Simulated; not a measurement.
# How the bulk modulus of CaO (Fm-3m, No. 225, 8 atoms in the cell; start mp-1079707) moves with the method

No measured value is used here.

```
level (code)     value (GPa)  cell (Å³/atom)
---------------  -----------  --------------
LDA             129           13.04
PBE      (withheld)           14.09
PBEsol          116           13.54
r²SCAN          117           13.78
```

### Question
What belongs in the gaps?

### Answer

- PBE, value (GPa): 106

LDA, PBE, PBEsol, r²SCAN: the bulk modulus is −V dP/dV from two relaxed cells at ±2 % in volume. The relaxed cell is rocksalt, the stable phase of CaO at ambient pressure. Each level is taken at its own relaxed cell. Cutoffs differ between the levels. The program's density-functional and Hartree–Fock values are scalar-relativistic unless marked +SOC, with PAW data made under PBE.

The start mp-1079707 is a much more open Materials Project structure (23.3 Å³/atom), which collapsed into rocksalt on relaxation. The values are those of rocksalt, not of the start.
